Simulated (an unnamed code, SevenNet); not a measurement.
## MgSe (P6₃mc, No. 186; start mp-1018040; another space group than a measured phase of this formula): properties by level of theory

| level (code) | equilibrium lattice constant a (Å) | lattice parameter c (Å) |
|---|---|---|
| SevenNet-l3i5 (SevenNet) | 4.259 | 6.875 |
| PBEsol (unnamed code) | 4.218 | 6.788 |
| PBE-D3(BJ) (unnamed code) | 4.199 | 6.773 |
| PBE-D4 (unnamed code) | 4.209 | 6.786 |

Caveats: the relaxation could not lower the start's symmetry, so the cell can be a saddle point above a distorted one (SevenNet-l3i5, PBEsol, PBE-D3(BJ), PBE-D4). The unnamed code's density-functional and Hartree–Fock values are scalar-relativistic unless marked +SOC, with PAW data made under PBE.

The computed numbers hold no vibrational or temperature effects.

A start named mp-… is a Materials Project structure, which can be a computed phase never made.

The unnamed code is a program for electronic structure.
